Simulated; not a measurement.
Base system: Mg$_{2}$Si (space group Fm-3m, No. 225; a = 6.3261 Å).

Modification: every Si is replaced by C; the structure is relaxed again.

Levels (PAW): PBEsol (420 eV, no SOC); PBEsol+SOC (420 eV, with spin-orbit coupling).

The geometry is relaxed with PBEsol.

| Item | Value |
|---|---|
| PBEsol gap character | indirect, Γ → X |
| PBEsol pressure | 0.01 GPa |
| PBEsol band gap | 0.69 eV |

Problem. How does going to PBEsol+SOC change the gap character, pressure, valence-band top at Γ and band gap?

Solution. The gap character stays indirect, Γ → X; the pressure hardly moves (from 0.01 GPa to 0.00 GPa); the valence-band top at Γ (three highest Kramers pairs, from the VBM) amounts to 0.00, 0.00, -0.01 eV; the band gap remains 0.69 eV.

Single points use the geometry relaxed with PBEsol. The spin-orbit shifts are approximate. Stability against distortions was not tested. Mg2C in this antifluorite structure has been made under high pressure. The zero or small gap of Mg2Si can change with the level of theory.
